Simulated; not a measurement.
ZrSiS: response to strain

Take ZrSiS in the PbFCl type structure (space group P4/nmm, No. 129; a = 3.516 Å, c = 8.030 Å; a model cell) as the base.

Strains are applied to the cell and any free atomic positions relax.

All numbers come from PBE-D3(BJ) (PAW, no SOC).

Notes on the quantities. energy relative to the base: free energy F.

| isotropic strain (%) | energy relative to the base (meV/atom) |
|---|---|
| -4.72 | 170.1 |
| -2.07 | 29.9 |
| -1.13 | ? |
| 0 | 0.0 |
| 1.45 | 13.0 |

Fit ΔE = Aε² + Bε³ (ε in %) to the rows shown and predict the withheld row.

Least squares on the printed values gives A = 6.50 and B = -0.24 meV/atom (largest residual 0.1 meV/atom); this predicts 8.6 meV/atom, and the run gives 8.6 meV/atom, in agreement.

No phonon test of stability was made. All final runs are without spin polarisation.
